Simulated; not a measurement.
SiO2 (within 0.1 Å of C222₁, No. 20, 12 atoms in the cell; start mp-972808; a measured phase of this formula has another space group), treated with r²SCAN (plane waves, PAW).

Numerical settings: plane-wave cutoff 560 eV, 8×4×8 k mesh (along the axes of the cell as run), Fermi–Dirac smearing 0.01 eV, scalar-relativistic PAW data made under PBE.

Cell (relaxed at this level):

```cif
data_O16Si8
_chemical_formula_sum 'Si8 O16'
_space_group_name_H-M_alt 'C2221'
_space_group_IT_number 20
_space_group_name_Hall 'C 2c 2'
_cell_length_a 4.93288
_cell_length_b 8.81489
_cell_length_c 8.21322
_cell_angle_alpha 90.000
_cell_angle_beta 90.000
_cell_angle_gamma 90.000
loop_
_atom_site_label
_atom_site_type_symbol
_atom_site_symmetry_multiplicity
_atom_site_Wyckoff_symbol
_atom_site_fract_x
_atom_site_fract_y
_atom_site_fract_z
_atom_site_occupancy
Si1 Si 8 c 0.40983 0.16385 0.06284 1
O1 O 8 c 0.16198 0.28231 0.04828 1
O2 O 4 b 0.00000 0.65406 0.25000 1
O3 O 4 a 0.30897 0.00000 0.00000 1
```
(The calculation used a cell of 12 atoms; values per cell refer to that cell.)

Task: Predict the band gap and smallest direct gap on the k points sampled.

Result: 
- band gap: 6.33 eV
- smallest direct gap on the k points sampled: 6.34 eV

The computed numbers hold no vibrational or temperature effects.

A start named mp-… is a Materials Project structure, which need not be a measured phase.

The program is a code for electronic structure.
